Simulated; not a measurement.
**Be2C: response to strain**

The parent structure is Be$_{2}$C (space group Fm-3m, No. 225; a = 4.328 Å). Axes: x, y, z lie along the cube axes.

Strains are applied to the cell and any free atomic positions relax.

Calculations: PBE (PAW, no spin-orbit coupling).

Candidates:
(a) tensor shear ε_xy = +0.86 %
(b) tensor shear ε_xy = +1.14 %
(c) tensor shear ε_xy = +0.29 %
(d) tensor shear ε_xy = +1.43 %
(e) tensor shear ε_xy = +1.71 %

Base values:

| Quantity | Result |
|---|---|
| Smallest direct gap | 4.14 eV |

Task: Order them by smallest direct gap, lowest first.

Result: (e) tensor shear ε_xy = +1.71 % (3.73 eV), (d) tensor shear ε_xy = +1.43 % (3.79 eV), (b) tensor shear ε_xy = +1.14 % (3.86 eV), (a) tensor shear ε_xy = +0.86 % (3.93 eV), (c) tensor shear ε_xy = +0.29 % (4.07 eV)

No phonon test of stability was made.
